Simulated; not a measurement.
Take MgTe in the wurtzite structure (space group P6_3mc, No. 186) as the base.

```xyz
4
Lattice="4.6085 0.0000 0.0000 -2.3042 3.9910 0.0000 0.0000 0.0000 7.5007" Properties=species:S:1:pos:R:3 pbc="T T T"
Mg     2.3042     1.3303     0.0061
Mg     0.0000     2.6607     3.7564
Te     2.3042     1.3303     4.6834
Te     0.0000     2.6607     0.9330
```

Levels (PAW): PBE (420 eV, no spin-orbit coupling); PBE+SOC (420 eV, noncollinear with spin-orbit coupling).

Its gap is 2.37 eV with PBE and 2.11 eV with PBE+SOC.

Modification: hydrostatic tension (P = −1 GPa).

With PBE the gap becomes 2.23 eV.

### Question
If the PBE+SOC correction stayed the same, what would the PBE+SOC gap be, and what does the PBE+SOC run give?

### Answer
A rigid correction of -0.26 eV gives 1.97 eV. The PBE+SOC run gives 1.97 eV, so the two effects roughly add.

The other levels were not relaxed again; they use the same geometry. The spin-orbit shifts are approximate. With Te present, leaving out spin-orbit coupling can shift gaps and masses markedly. No symmetry-breaking start was tried, so stability is untested.
